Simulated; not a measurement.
Impurities on the P site of zinc-blende BP. The bounds on chemical potentials count only the phases computed here; "shallow" is tentative here, since the computed levels of Si and Te fall just outside the gap, within 0.1 eV of the band edge.

Calculation: PBE, PAW (plane waves to 420 eV). Set-up: 64-site cell; 2×2×2 shifted k-points; no spin–orbit coupling; not converged in cell size; flagged in the runs: for Si and Te a doubtful potential alignment.

```csv
impurity,neighbours in the neutral state (Å),moment (μB),E_f of the neutral state (eV; limit and bounding phases),levels above the VBM (eV)
N,"B 1.72, B 1.72, B 1.72, B 1.72",not spin-polarised,"3.02 (B-rich, B12P2 (R-3m), B6P (R-3m), bulk hexagonal BN (AA'))",neutral state alone run
Si,"B 2.01, B 2.01, B 2.01, B 2.06",fractional,–,shallow acceptor
Sn,"B 2.17, B 2.19, B 2.19, B 2.22",1.0,"4.10 (P-rich, SnP3 (R-3m))",(0/−1) 0.19
Te,"B 2.19, B 2.19, B 2.19, B 2.19",fractional,–,shallow donor
```

Acceptor level inside the gap: Sn, though too near the valence band to call deep in a cell of this size. Shallow donors: Te. Shallow acceptors: Si. Not decided here: N.
